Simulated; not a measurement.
**Effect of x(Mg) = 0.667, 3 atoms, I4/mmm on Ca**

Take Ca in the fcc (Cu type) structure (space group Fm-3m, No. 225; a = 5.5686 Å) as the base.

The other end (x = 1) is Mg in the fcc (Cu type) structure (space group Fm-3m, No. 225; a model cell, its experimental status unchecked): 22.77 Å³/atom, gap zero; this end may not be an ambient phase.

Modification: a fraction x = 0.667 of the Ca sites is given to Mg, ordered in a cell of 3 atoms (starting symmetry I4/mmm) and fully relaxed.

Calculations: r2SCAN/PAW, no spin-orbit coupling, earlier PAW set. Γ-centred 18×18×18 mesh, Fermi–Dirac width 0.05 eV, for the changed cell.

```json
[
 {"quantity": "shortest interatomic distance", "base": "3.938 Å", "changed": "3.086 Å", "shift": "-0.8513 Å"},
 {"quantity": "band gap", "base": "zero", "changed": "zero", "shift": "–"},
 {"quantity": "mixing energy (to 0.01 eV only: unlike meshes or grids) (against an end that may be hypothetical)", "base": "–", "changed": "-0.07 eV/atom", "shift": "–"}
]
```

Final structure:

```yaml
crystal:
  lattice:
    - [-1.85226, 1.85226, 6.15548]
    - [1.85226, -1.85226, 6.15548]
    - [1.85226, 1.85226, -6.15548]
  atoms:
    - { symbol: Mg, position: [0.81628, 0.81628, 0.00000] }
    - { symbol: Mg, position: [0.18372, 0.18372, 0.00000] }
    - { symbol: Ca, position: [0.50000, 0.50000, 0.00000] }
```

These are small ordered cells, not random alloys; other orderings at the same x differ. Stability against distortions was not tested. Under x(Mg) = 0.667, 3 atoms, I4/mmm the cell changed shape so far that it is another structure. This is not the structure that Mg has at room temperature and ambient pressure.
